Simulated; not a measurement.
Consider ZrSe2 in the CdI2 type structure (space group P-3m1, No. 164; a = 3.660 Å, c = 5.841 Å; layered, stacked along the Cartesian z axis; relaxed with 0.1 eV smearing). Axes: x lies along a and z along c of the hexagonal cell.

All numbers come from Kohn–Sham DFT with the PBEsol-D3(BJ) functional, run with PAW and 420 eV plane waves, spin-orbit coupling left out. At this level the relaxed cell is clearly smaller than the measured one and has overlapping bands (no gap), whereas real ZrSe2 is a semiconductor; the response below is that of this compact, gapless state.

The change: tensor shear ε_xz = +1.14 % (engineering shear γ = 0.0228), atoms relaxed at fixed cell.

Problem. What happens to the largest internal atomic displacement, stress and energy relative to the base?

Solution. The largest internal atomic displacement amounts to 0.033 Å; the stress (xx, yy, zz, yz, xz, xy; compression positive) comes out as (0.0, 0.0, 0.1, 0.0, -0.5, 0.1) GPa; the energy grows by 0.9 meV/atom.

The cells carry an imposed strain or load. Stability against distortions was not tested. All final runs are without spin polarisation.
